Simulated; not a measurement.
**Au with two functionals, uniaxial strain ε_zz = +0.55 %**

Take Au in the fcc (Cu type) structure (space group Fm-3m, No. 225; a = 4.158 Å; relaxed with 0.1 eV smearing) as the base. Axes: x, y, z lie along the cube axes.

(Cell as relaxed with PBE.)

Levels (PAW, earlier PAW set): PBE (420 eV, no SOC); PBEsol (420 eV, no spin-orbit coupling).

Each level relaxes its own structure.

```json
[
 {"base": "volume per atom", "PBE": "17.97 Å³", "PBEsol": "17.02 Å³"},
 {"base": "lattice parameter a", "PBE": "4.158 Å", "PBEsol": "4.083 Å"},
 {"base": "band gap", "PBE": "zero", "PBEsol": "zero"}
]
```

Now apply this change: uniaxial strain ε_zz = +0.55 %, all other strain components held at zero; the atoms relax in the strained cell.

| quantity | PBE | PBEsol |
|---|---|---|
| stress (xx, yy, zz, yz, xz, xy; compression positive) | (-0.7, -0.7, -0.8, 0.0, 0.0, 0.0) GPa | … |
| shortest interatomic distance | 2.940 Å | … |
| energy relative to the base (free energy F) | +0.3 meV/atom | … |

Question: Given the PBE results, estimate those of PBEsol.

Answer: 
- stress (xx, yy, zz, yz, xz, xy; compression positive), PBEsol: (-0.9, -0.9, -1.1, 0.0, 0.0, 0.0) GPa
- shortest interatomic distance, PBEsol: 2.887 Å
- energy relative to the base (free energy F), PBEsol: +0.3 meV/atom

PBE's shortest interatomic distance lies 0.053 Å above PBEsol's (1.8 %); the two agree on the energy relative to the base. Neither level is exact; PBEsol is the comparison here, not a measurement.

No phonon test of stability was made.
